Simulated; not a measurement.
Pressure series in BeO

Consider BeO in the wurtzite structure (space group P6_3mc, No. 186; a = 2.712 Å, c = 4.405 Å).

Cell and atoms are relaxed at each pressure.

Levels (PAW): PBE (420 eV, no SOC); r2SCAN (500 eV, scalar-relativistic without spin-orbit coupling).

The base cell above is that of PBE; each level relaxes its own structures.

| case | volume per atom, PBE | volume per atom, r2SCAN |
|---|---|---|
| pressure −2 GPa | 7.08 Å³ | 6.91 Å³ |
| pressure −1 GPa | 7.05 Å³ | 6.88 Å³ |
| pressure 0.3 GPa | 7.00 Å³ | 6.84 Å³ |
| pressure 0.7 GPa | 6.99 Å³ | 6.83 Å³ |
| pressure 1.5 GPa | 6.96 Å³ | 6.80 Å³ |
| pressure 3 GPa | 6.92 Å³ | 6.76 Å³ |
| pressure 5 GPa | 6.85 Å³ | 6.70 Å³ |
| pressure 7.5 GPa | 6.78 Å³ | 6.64 Å³ |
| pressure 10 GPa | 6.71 Å³ | 6.57 Å³ |

PBE lies above r2SCAN in every row, by 0.14 Å³ to 0.17 Å³. They put the cases in the same order.

Load acts through the strain it causes; cell and atoms are relaxed under it. Stability against distortions was not tested. No other phases were tried under pressure.
